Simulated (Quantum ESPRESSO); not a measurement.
Output of a Quantum ESPRESSO run (abridged):

```
     Message from routine setup:
     using ibrav=0 with symmetry is DISCOURAGED, use correct ibrav instead
     G-vector sticks info
     --------------------
     sticks:   dense  smooth     PW     G-vecs:    dense   smooth      PW
     Sum        2419    1225    361                79231    27989    4477

     bravais-lattice index     =            0
     lattice parameter (alat)  =      10.5203  a.u.
     unit-cell volume          =     823.3143 (a.u.)^3
     number of atoms/cell      =            8
     number of atomic types    =            2
     number of electrons       =       122.00
     number of Kohn-Sham states=           73
     kinetic-energy cutoff     =      40.0000  Ry
     charge density cutoff     =     320.0000  Ry
     scf convergence threshold =      1.0E-10
     mixing beta               =       0.4000
     number of iterations used =            8  plain     mixing
     Exchange-correlation= SLA  PW   PSX  PSC
                           (   1   4  10   8   0   0   0)

     crystal axes: (cart. coord. in units of alat)
               a(1) = (   0.000000   0.707107   0.707107 )
               a(2) = (   0.707107   0.000000   0.707107 )
               a(3) = (   0.707107   0.707107   0.000000 )

     reciprocal axes: (cart. coord. in units 2 pi/alat)
               b(1) = ( -0.707107  0.707107  0.707107 )
               b(2) = (  0.707107 -0.707107  0.707107 )
               b(3) = (  0.707107  0.707107 -0.707107 )

     ./mg_pbesol_v1.4.uspp.F.UPF
     Pseudo is Ultrasoft, Zval = 10.0
     Using radial grid of  821 points,  7 beta functions with:
     Q(r) pseudized with  8 coefficients,  rinner =    1.200   1.200   1.200
                                                       1.200   1.200

     ./pt_pbesol_v1.4.uspp.F.UPF
     Pseudo is Ultrasoft + core correction, Zval = 16.0
     Using radial grid of  985 points,  6 beta functions with:
   [... lines left out ...]
         2        Pt     tau(   2) = (  0.5000000  0.0000000  0.0000000  )
         3        Pt     tau(   3) = (  0.5000000  0.0000000  0.5000000  )
         4        Pt     tau(   4) = (  0.0000000  0.5000000  0.5000000  )
         5        Pt     tau(   5) = (  0.0000000  0.5000000  0.0000000  )
         6        Pt     tau(   6) = (  0.5000000  0.5000000  0.0000000  )
         7        Pt     tau(   7) = (  0.0000000  0.0000000  0.5000000  )
         8        Pt     tau(   8) = (  0.5000000  0.5000000  0.5000000  )

     number of k points=    16  Gaussian smearing, width (Ry)=  0.0200
                       cart. coord. in units 2pi/alat
        k(    1) = (   0.0000000   0.0000000   0.0000000), wk =   0.0092593
        k(    2) = (   0.1178511   0.1178511  -0.1178511), wk =   0.0740741
        k(    3) = (   0.2357023   0.2357023  -0.2357023), wk =   0.0740741
   [... 13 lines left out ...]

     Dense  grid:    79231 G-vectors     FFT dimensions: (  60,  60,  60)

     Smooth grid:    27989 G-vectors     FFT dimensions: (  45,  45,  45)

     Initial potential from superposition of free atoms

     starting charge     118.1997, renormalised to     122.0000

     negative rho (up, down):  1.329E+00 0.000E+00
     Self-consistent Calculation

     iteration #  1     ecut=    40.00 Ry     beta= 0.40
     Davidson diagonalization with overlap

---- Real-time Memory Report at c_bands before calling an iterative solver
           325 MiB given to the printing process from OS
           126 MiB allocation reported by mallinfo(arena+hblkhd)
------------------
     ethr =  1.00E-02,  avg # of iterations =  2.4

     negative rho (up, down):  1.252E+00 0.000E+00

     total energy              =   -1597.99592456 Ry
     estimated scf accuracy    <       6.85466453 Ry

     iteration #  2     ecut=    40.00 Ry     beta= 0.40
     Davidson diagonalization with overlap

---- Real-time Memory Report at c_bands before calling an iterative solver
           410 MiB given to the printing process from OS
           154 MiB allocation reported by mallinfo(arena+hblkhd)
------------------
     ethr =  5.62E-03,  avg # of iterations =  2.0

     negative rho (up, down):  1.243E+00 0.000E+00

     total energy              =   -1599.05546275 Ry
   [... lines left out ...]
     estimated scf accuracy    <       1.52466973 Ry

   [... 7 blocks of this kind left out ...]

     iteration # 11     ecut=    40.00 Ry     beta= 0.40
     Davidson diagonalization with overlap

---- Real-time Memory Report at c_bands before calling an iterative solver
           416 MiB given to the printing process from OS
           161 MiB allocation reported by mallinfo(arena+hblkhd)
------------------
     ethr =  1.78E-11,  avg # of iterations =  3.6

     negative rho (up, down):  1.230E+00 0.000E+00

     total energy              =   -1599.17988363 Ry
     estimated scf accuracy    <          1.6E-09 Ry

     iteration # 12     ecut=    40.00 Ry     beta= 0.40
     Davidson diagonalization with overlap

---- Real-time Memory Report at c_bands before calling an iterative solver
           416 MiB given to the printing process from OS
           161 MiB allocation reported by mallinfo(arena+hblkhd)
------------------
     ethr =  1.32E-12,  avg # of iterations =  3.4

     negative rho (up, down):  1.230E+00 0.000E+00
     End of self-consistent calculation

          k = 0.0000 0.0000 0.0000 (  3527 PWs)   bands (ev):

   -54.3186 -32.7555 -32.7555 -32.7555 -32.5901 -32.4547 -32.4547 -32.4547
   -32.3823 -32.3823 -32.3823 -32.3083 -32.3083 -32.3083 -32.2029 -32.2029
   -32.1700 -32.1700 -32.1700 -32.1671 -32.1671 -32.1671 -21.2917 -21.2917
   [... 7 lines left out ...]

     occupation numbers
     1.0000   1.0000   1.0000   1.0000   1.0000   1.0000   1.0000   1.0000
     1.0000   1.0000   1.0000   1.0000   1.0000   1.0000   1.0000   1.0000
     1.0000   1.0000   1.0000   1.0000   1.0000   1.0000   1.0000   1.0000
   [... 7 lines left out ...]

          k = 0.1179 0.1179-0.1179 (  3545 PWs)   bands (ev):

   -54.3186 -32.7479 -32.7479 -32.7361 -32.5735 -32.4613 -32.4396 -32.4396
   -32.3891 -32.3791 -32.3791 -32.3146 -32.3146 -32.3032 -32.2134 -32.2134
   -32.1942 -32.1760 -32.1760 -32.1723 -32.1713 -32.1713 -21.2921 -21.2918
   [... 7 lines left out ...]

     occupation numbers
     1.0000   1.0000   1.0000   1.0000   1.0000   1.0000   1.0000   1.0000
     1.0000   1.0000   1.0000   1.0000   1.0000   1.0000   1.0000   1.0000
     1.0000   1.0000   1.0000   1.0000   1.0000   1.0000   1.0000   1.0000
   [... 7 lines left out ...]

   [... 14 blocks of this kind left out ...]

     the Fermi energy is    20.3636 ev

!    total energy              =   -1599.17988364 Ry
     estimated scf accuracy    <          3.8E-11 Ry
     smearing contrib. (-TS)   =      -0.02609088 Ry
     internal energy E=F+TS    =   -1599.15379276 Ry

     The total energy is F=E-TS. E is the sum of the following terms:
     one-electron contribution =    -254.77060469 Ry
     hartree contribution      =     224.03172432 Ry
     xc contribution           =    -413.40960202 Ry
     ewald contribution        =   -1155.00531037 Ry

     convergence has been achieved in  12 iterations

     negative rho (up, down):  1.230E+00 0.000E+00

     Forces acting on atoms (cartesian axes, Ry/au):

     atom    1 type  1   force =     0.00000000    0.00000000    0.00000000
   [... zero for the other atoms too ...]

     Total force =     0.000000     Total SCF correction =     0.000000

     negative rho (up, down):  1.230E+00 0.000E+00
          total   stress  (Ry/bohr**3)                   (kbar)     P=      -50.48
  -0.00034317   0.00000000   0.00000000          -50.48        0.00        0.00
   0.00000000  -0.00034317   0.00000000            0.00      -50.48        0.00
   0.00000000   0.00000000  -0.00034317            0.00        0.00      -50.48

   JOB DONE.
```

Question: Reconstruct the input of this run.

Answer: Other spellings and defaults could give the same log, and not every line can be read from it. The input that was run (DFT, PBEsol, plane waves, GBRV 1.5 ultrasoft (PBESOL) pseudopotentials):

```fortran
&CONTROL
  calculation = 'scf',
  prefix = 'MgPt7',
  outdir = './tmp/',
  pseudo_dir = './',
  verbosity = 'high',
  tprnfor = .true.,
  tstress = .true.,
/
&SYSTEM
  ibrav = 0,
  nat = 8,
  ntyp = 2,
  ecutwfc = 40,
  ecutrho = 320,
  occupations = 'smearing',
  smearing = 'gaussian',
  degauss = 0.019992,
/
&ELECTRONS
  conv_thr = 1.0d-10,
  mixing_beta = 0.4,
/
ATOMIC_SPECIES
Mg    24.3050  mg_pbesol_v1.4.uspp.F.UPF
Pt   195.0840  pt_pbesol_v1.4.uspp.F.UPF
ATOMIC_POSITIONS {crystal}
Mg    0.0000000000    0.0000000000    0.0000000000
Pt    0.5000000000    0.0000000000    0.0000000000
Pt    0.5000000000    0.0000000000    0.5000000000
Pt    0.0000000000    0.5000000000    0.5000000000
Pt    0.0000000000    0.5000000000    0.0000000000
Pt    0.5000000000    0.5000000000    0.0000000000
Pt    0.0000000000    0.0000000000    0.5000000000
Pt    0.5000000000    0.5000000000    0.5000000000
K_POINTS {automatic}
6 6 6  0 0 0
CELL_PARAMETERS {angstrom}
   0.0000000000     3.9365250000     3.9365250000
   3.9365250000     0.0000000000     3.9365250000
   3.9365250000     3.9365250000     0.0000000000
```

The starting cell comes from a database of computed structures (which also holds hypothetical and non-ambient phases and stackings), without a prior relaxation at this level. Spin polarisation is off. With a pressure of about -5 GPa the cell is away from its equilibrium volume at this level.
